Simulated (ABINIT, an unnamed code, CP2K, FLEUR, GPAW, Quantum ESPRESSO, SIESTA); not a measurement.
One structure in several programs: CsBr (P1, 2 atoms in the cell)

Self-consistent single point, at a second geometry (atoms moved at random). First geometry:

```
CsBr
1.0
    4.29000     0.00000     0.00000
    0.00000     4.29000     0.00000
    0.00000     0.00000     4.29000
Cs Br
1 1
Direct
  0.00000   0.00000   0.00000
  0.50000   0.50000   0.50000
```

Second geometry:
```yaml
crystal:
  lattice:
    - [4.29000, 0.00000, 0.00000]
    - [0.00000, 4.29000, 0.00000]
    - [0.00000, 0.00000, 4.29000]
  atoms:
    - { symbol: Cs, position: [0.99196, 0.00082, 0.99677] }
    - { symbol: Br, position: [0.50804, 0.49918, 0.50323] }
```

Shared settings, as the unnamed code writes them: kpoints.mp_grid.grid = 8 8 8; scf.occupations.method = fermi_dirac; scf.occupations.width = 0.01 eV. Potentials and cutoffs stand in the table.

```tsv
code	model	ΔF from the first geometry (meV/atom)	pressure (GPa)	largest force (eV/Å)	gap on the mesh (eV)	cutoff
Quantum ESPRESSO	PBE, SSSP 1.1.2 efficiency (PBE) pseudopotentials	1.2	0.97	0.064	4.520	40 Ry
ABINIT	PBE, PAW (JTH v2.0 PBE PAW)	1.2	0.93	0.065	4.506	21 Ha
CP2K	PBE, GPW, DZVP-MOLOPT-SR-GTH basis, GTH-PBE potentials (GTH_POTENTIALS)	1.4	1.15	0.074	4.576	grid 500 Ry
GPAW	PBE, GPAW PAW datasets PBE (gpaw-data 1.0.1)	1.2	1.08	0.066	4.521	600 eV
SIESTA	GGA PBE, numerical atomic orbitals DZP, PseudoDojo PBE standard norm-conserving potentials (rewritten from UPF to PSML)	1.5	1.19	0.078	4.233	grid 300 Ry
unnamed code	PBE, default PAW files	1.2	1.03	0.065	4.519	420 eV
FLEUR	PBE, all-electron FLAPW (FLEUR), scalar-relativistic valence	1.2	–	0.066	4.612	Kmax 3.8 1/bohr
```

A dash marks a value that a program does not give, or that is left out as unsure.

Gaps are read on the mesh.

The spread over the programs that give each value: ΔF from the first geometry within 0.3 meV/atom; pressure within 0.26 GPa; largest force within 0.014 eV/Å; gap on the mesh within 0.379 eV.

CP2K and SIESTA use small atom-centred bases, whose incompleteness enters pressures, forces and empty levels differently from a plane-wave cutoff. FLEUR treats all electrons, but the usual bases taken here (sphere radii, linearisation, local orbitals, empty states) were not tested for convergence, so the values are no reference for the others. The unnamed code's pressure is given at a fixed set of plane waves, as the other plane-wave codes print theirs. In the gap, SIESTA (by 0.286) lies more than 0.12 eV from the median of the plane-wave programs.

The starting cell has typed, rounded lattice constants, without a prior relaxation at this level. For this run, on top of that: atoms moved at random.

Keys are those of the unnamed code.
